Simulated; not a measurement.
# LiCl: response to strain

The parent structure is LiCl in the rock salt structure (space group Fm-3m, No. 225; a = 5.150 Å).

Strains are applied to the cell and any free atomic positions relax.

The values are results of PBE (PAW; 420 eV plane waves; no spin-orbit coupling), not measurements.

Notes on the quantities. energy relative to the base: free energy F.

| isotropic strain (%) | energy relative to the base (meV/atom) |
|---|---|
| -3 | 15.2 |
| -2.5 | 10.4 |
| -1.5 | 3.6 |
| -0.5 | ? |
| 0 | 0.0 |
| 0.5 | 0.4 |
| 1.5 | 3.3 |
| 2 | 5.7 |
| 2.5 | 8.8 |

Task: Fit ΔE = Aε² + Bε³ (ε in %) to the rows shown and predict the withheld row.

Result: Least squares on the printed values gives A = 1.53 and B = -0.051 meV/atom (largest residual 0.0 meV/atom); this predicts 0.4 meV/atom, and the run gives 0.4 meV/atom, in agreement.

Stability against distortions was not tested.
